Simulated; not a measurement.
Several settings converged on the (001) slab of Tl (cut from a parent of space group no. 194; 4 atoms in the cell)

```
Tl
1.0
    3.44962     0.00000     0.00000
   -1.72481     2.98746     0.00000
    0.00000     0.00000    22.25521
Tl
4
Direct
  0.66667   0.33333   0.43818
  0.33333   0.66667   0.31453
  0.66667   0.33333   0.68547
  0.33333   0.66667   0.56182
```

Base method: PBE (plane waves, PAW).

Base settings: basis.ecutwfc = 30.9 Ry; kpoints.mp_grid.grid = 10 10 1; hamiltonian.xc = pbe; hamiltonian.pseudopotentials = {kind: paw} (the program's default PAW files); scf.occupations.method = gaussian; scf.occupations.width = 0.0073 Ry.

The count of work is k-points × plane waves × bands × iterations; it is no time. 

**The vacuum**

The mesh stays at the base's, so the ladder's end is converged at best in this setting alone.

Only quantities that move along the ladder and can be compared are tabulated.

```csv
vacuum between outermost atoms (Å),free energy less the last step's (meV/atom),largest difference of a force vector from the last step's (eV/Å),count of work / last
3.0,-119.33,0.150,0.25
4.0,-73.63,0.242,0.28
5.0,-31.95,0.109,0.34
6.0,-12.32,0.028,0.37
7.0,-4.36,0.009,0.40
8.0,-1.42,0.005,0.42
10.0,-0.12,0.002,0.47
12.0,0.00,0.000,0.53
14.0,0.00,0.000,0.58
17.0,0.00,0.000,0.66
20.0,0.00,0.000,0.74
25.0,0.00,0.000,0.87
30.0,0.00,0.000,1.0
```

The mesh has one k-point along the surface normal. At the narrowest vacua the slabs couple to their images and this undersamples the bands along the normal, so those rows mix a mesh error with the slabs' true interaction.

Smallest vacuum between outermost atoms (Å) that holds the free energy within 0.5 meV/atom of the last step, with all finer ones: 10.0; the step before is off by 1.4 meV/atom.

Smallest vacuum between outermost atoms (Å) that holds the forces within 0.02 eV/Å of the last step, with all finer ones: 7.0, at 0.40 of the last step's count of work; the step before is off by 0.028 eV/Å.

**The plane-wave cutoff**

The mesh stays at the base's, so the ladder's end is converged at best in this setting alone.

Only quantities that move along the ladder and can be compared are tabulated.

```tsv
basis.ecutwfc	free energy less the last step's (meV/atom)	largest difference of a force vector from the last step's (eV/Å)	count of work / last
15.4 Ry	3361.17	0.016	0.14
18.4 Ry	687.92	0.021	0.17
21.7 Ry	76.40	0.010	0.21
26.1 Ry	3.07	0.001	0.27
30.9 Ry	1.49	0.000	0.35
37.1 Ry	0.18	0.000	0.47
46.3 Ry	0.08	0.000	0.65
61.7 Ry	0.00	0.000	1.0
```

Coarsest basis.ecutwfc that holds the forces within 0.005 eV/Å of the last step, with all finer ones: 26.1 Ry, at 0.27 of the last step's count of work; the step before is off by 0.010 eV/Å.

Coarsest basis.ecutwfc that holds the free energy within 0.5 meV/atom of the last step, with all finer ones: 37.1 Ry; the step before is off by 1.5 meV/atom.

**The depth of the slab**

On a (001) slab of Tl (cut from a parent of space group no. 194; 2 atoms in the cell), and deeper slabs.

Surface energy = (E_slab − N e_bulk)/2A, with e_bulk from the bulk crystal on its finest mesh (364 k-points); errors per atom of slab and bulk, whose meshes differ, grow with N. The bulk cell stands at 3.5 GPa at this level, so the slab is strained in the plane.

The mesh stays at the base's, so the ladder's end is converged at best in this setting alone.

Only quantities that move along the ladder and can be compared are tabulated.

| atoms | unrelaxed surface energy (J/m²) | count of work / last |
|---|---|---|
| 2 | 0.256 | 0.095 |
| 4 | 0.215 | 0.24 |
| 6 | 0.206 | 0.43 |
| 8 | 0.205 | 0.70 |
| 10 | 0.194 | 1.0 |

Smallest size that holds the unrelaxed surface energy within 0.05 J/m² of the last step, with all finer ones: 4, at 0.24 of the last step's count of work; the step before is off by 0.062 J/m².

On the base run: the starting cell has typed, rounded lattice constants, without a prior relaxation at this level. The slab is cut from that crystal, and its faces are unrelaxed. Its lattice was rescaled by up to half a per cent.

Keys are those of the program.
